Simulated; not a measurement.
Start of a relaxation of MoTe2 on MoTe2 (MoTe2 trigonal-prismatic (1H)):

```
CELL_PARAMETERS angstrom
      3.50361     0.00000     0.00000
     -1.75181     3.03422     0.00000
      0.00000     0.00000    28.34000
ATOMIC_POSITIONS crystal
  Te 0.66667 0.33333 0.31757
  Mo 0.33333 0.66667 0.38144
  Te 0.66667 0.33333 0.44531
  Te 0.00000 0.00000 0.55469
  Mo 0.66667 0.33333 0.61856
  Te 0.00000 0.00000 0.68243
```

Level of theory: PBE (plane waves to 420 eV, PAW). No spin–orbit coupling; the runs are not spin-polarised. Its k-point mesh 9×9×1, Fermi–Dirac width 0.01 eV. A dipole correction is on.

Without a dispersion term the force test is met over a range of spacings. Held fixed: the whole cell; free forces relaxed under 0.012 eV/Å.

Question: What does it relax into, and how much energy is released?

Answer: The energy falls by 0.116 eV, and the end has space group P3m1, which the start had and the run cannot lower; the largest move of an atom within the cell is 0.655 Å (Te1).

```
CELL_PARAMETERS angstrom
      3.50361     0.00000     0.00000
     -1.75181     3.03422     0.00000
      0.00000     0.00000    28.34000
ATOMIC_POSITIONS crystal
  Te 0.66667 0.33333 0.29444
  Mo 0.33333 0.66667 0.35893
  Te 0.66667 0.33333 0.42343
  Te 0.00000 0.00000 0.57657
  Mo 0.66667 0.33333 0.64107
  Te 0.00000 0.00000 0.70555
```
